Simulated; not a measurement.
Convergence test for a (101) slab of GaAgSe2 (cut from a parent of space group no. 122; 16 atoms in the cell)

```
CELL_PARAMETERS angstrom
      6.02180     0.00000     0.00000
      0.00000    12.68672     0.00000
      0.00000     0.00000    18.60910
ATOMIC_POSITIONS crystal
  Ga 0.00000 0.24472 0.41154
  Ga 0.50000 0.82575 0.62384
  Ga 0.50000 0.74472 0.41154
  Ga 0.00000 0.32575 0.62384
  Ag 0.00000 0.93840 0.48231
  Ag 0.50000 0.13207 0.55307
  Ag 0.50000 0.43840 0.48231
  Ag 0.00000 0.63207 0.55307
  Se 0.21836 0.39788 0.37616
  Se 0.25000 0.09869 0.43797
  Se 0.78164 0.28524 0.51769
  Se 0.75000 0.97178 0.59741
  Se 0.71836 0.89788 0.37616
  Se 0.75000 0.59869 0.43797
  Se 0.28164 0.78524 0.51769
  Se 0.25000 0.47178 0.59741
```

Method: LDA (PW92), PAW files made with PBE (plane waves).

The starting cell comes from a database of computed structures (which also holds hypothetical and non-ambient phases and stackings), without a prior relaxation at this level. The slab is cut from that crystal, and its faces are unrelaxed. Its lattice was rescaled in the plane by a random factor within 2.5 % of one. Spin polarisation is off, though cut faces can carry moments. The two faces of this cut differ, and no dipole correction was used. In the base run, forces exceed 1 eV/Å.

Held fixed: hamiltonian.xc = lda; hamiltonian.pseudopotentials = {kind: paw} (the program's default PAW files); scf.occupations.method = fermi_dirac; scf.occupations.width = 0.136 eV.

ΔF is the free energy per atom less that of the last row (9 4 1).

The series runs over kpoints.mp_grid.grid = 1 1 1; 2 1 1; 3 2 1; 4 2 1; 5 2 1; 5 3 1; 6 3 1; 7 4 1; 9 4 1.

Q: From which setting on does the largest force stay within 0.01 eV/Å of the last one?

A: From kpoints.mp_grid.grid = 2 1 1 on; the one before it is off by 0.13 eV/Å. The value it settles on is 1.882 eV/Å at this level of theory and with the other settings as held.

Q: From which setting on does the energy stay within 0.5 meV/atom of the last one?

A: From kpoints.mp_grid.grid = 3 2 1 on; the one before it is off by 3.8 meV/atom.

```csv
kpoints.mp_grid.grid,ΔF (meV/atom),largest force (eV/Å),k-points
1 1 1,-18.3,1.751,1
2 1 1,3.8,1.882,2
3 2 1,-0.29,1.881,4
4 2 1,-0.07,1.882,6
5 2 1,-0.01,1.883,6
5 3 1,0.00,1.882,8
6 3 1,0.00,1.882,10
7 4 1,0.00,1.882,15
9 4 1,0.00,1.882,19
```

Left out of this page: 1 run of the series stopped by limits of time or memory.

Keys are those of the program.
